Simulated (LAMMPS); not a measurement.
LAMMPS 22 Jul 2025, classical MD, SNAP (Cu_Zuo_JPCA2020.snapcoeff): Cu, 2048 atoms.

| Quantity | Value |
|---|---|
| task | MD, nve |
| potential | SNAP, Cu_Zuo_JPCA2020.snapcoeff Cu_Zuo_JPCA2020.snapparam |
| copies of the repeat unit | 8×8×8 |
| shape (slab and sphere leave vacuum in the box) | bulk |
| steps | 400 |
| timestep | 1 fs |
| thermo | 50 |
| newton | on (default) |
| atom_modify sort (bins of 2 Å where set) | 1000 (default) |
| comm_style | brick (default) |
| box | 28.9 × 28.9 × 28.9 Å |
| start | generated fcc lattice, warmed in an untimed run |

All runs start from one configuration, warmed at this fixed volume for 300 steps under a thermostat at 100 K. The run at a skin of 2 Å has a mean temperature of 100 K and a mean pressure of 2.8 GPa.

Single runs; times are not shown.

With neigh_modify every 1 delay 0 check yes, skins of 0.1, 0.3, 0.5, 1, 1.5, 2, 3 Å were run. Further schedules:
- skin 1 Å, every 20 delay 0 check no
- skin 0.3 Å, every 10 delay 0 check yes
- skin 0.3 Å, every 1 delay 10 check yes
- skin 1 Å, every 1 delay 10 check yes
- skin 2 Å, every 1 delay 10 check yes
- skin 2 Å, every 100 delay 0 check no
- skin 2 Å, every 20 delay 0 check no

A schedule rebuilds too seldom if it shows a dangerous build, rebuilds less often than the check at every step does at that skin, or fails.

Task: How often does the distance check rebuild the lists at each skin, and which schedules rebuild too seldom?

Result: With the check at every step the rebuilds are 36 at 0.1 Å, 12 at 0.3 Å, 6 at 0.5 Å, 0 at 1 Å, 0 at 1.5 Å, 0 at 2 Å, 0 at 3 Å. Too seldom: skin 0.3 Å, every 10 delay 0 check yes.

| setting | rebuilds | dangerous builds | list entries an atom | change of the total energy (meV/atom) |
|---|---|---|---|---|
| skin 0.1 Å, every 1 delay 0 check yes | 36 | — | 18.0 | under 0.001 |
| skin 0.3 Å, every 1 delay 0 check yes | 12 | — | 25.4 | under 0.001 |
| skin 0.5 Å, every 1 delay 0 check yes | 6 | — | 42.0 | under 0.001 |
| skin 1 Å, every 1 delay 0 check yes | 0 | — | 47.0 | under 0.001 |
| skin 1.5 Å, every 1 delay 0 check yes | 0 | — | 54.7 | under 0.001 |
| skin 2 Å, every 1 delay 0 check yes | 0 | — | 78.0 | under 0.001 |
| skin 3 Å, every 1 delay 0 check yes | 0 | — | 134 | under 0.001 |
| skin 1 Å, every 20 delay 0 check no | 20 | not counted | 46.9 | under 0.001 |
| skin 0.3 Å, every 10 delay 0 check yes | 10 | 0 | 25.4 | under 0.001 |
| skin 0.3 Å, every 1 delay 10 check yes | 12 | 0 | 25.4 | under 0.001 |
| skin 1 Å, every 1 delay 10 check yes | 0 | 0 | 47.0 | under 0.001 |
| skin 2 Å, every 1 delay 10 check yes | 0 | 0 | 78.0 | under 0.001 |
| skin 2 Å, every 100 delay 0 check no | 4 | not counted | 78.0 | under 0.001 |
| skin 2 Å, every 20 delay 0 check no | 20 | not counted | 78.0 | under 0.001 |

Where the energy changes as in the checked runs, the late rebuilds cost nothing that shows in this run. List entries are as LAMMPS prints them (Ave neighs/atom).
